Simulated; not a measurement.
Structures of equal composition on the (111)B surface of zinc-blende GaSb (Sb plane on top): 2x2 Ga adatom at H3; 2x2 Ga adatom at T1; 2x2 Ga adatom at T4. The slabs share one bottom face, and each structure is named by its start. These are constructed structures in small cells; real faces may alloy, dewet or reconstruct in larger ones, and not all known structures of the face are among them. Slabs of about 15 Å with all that they carry, Fermi-Dirac smearing of 0.025 eV. Bottom of the slabs: H caps on three of the four Ga sites of the 2x2 cell, the fourth left bare; gaps are those of the whole slab, with this bottom face, not of the top face alone. Relaxed from the named starts with such symmetry as they have, on meshes of like density; energies extrapolated to zero smearing; no spin-orbit coupling, no U. Spin-polarised runs, if any, are marked in brackets, and their order is one that fits the cell; the others ran without spin. Where a second, spin-polarised start was run, the lower counts.

Host crystal: zinc-blende GaSb, a semiconductor in reality, but without a band gap here (PBE, scalar-relativistic without spin-orbit coupling).

Computed with PBE (plane waves to 420 eV, PAW).

Task: Order them by energy per 1x1 cell (lowest first) at the level PBE.

Result: 2x2 Ga adatom at T4 (0.000 eV, no gap over 0.04 eV on the mesh), 2x2 Ga adatom at H3 (0.011 eV, no gap over 0.04 eV on the mesh), 2x2 Ga adatom at T1 (0.257 eV, no gap over 0.04 eV on the mesh)
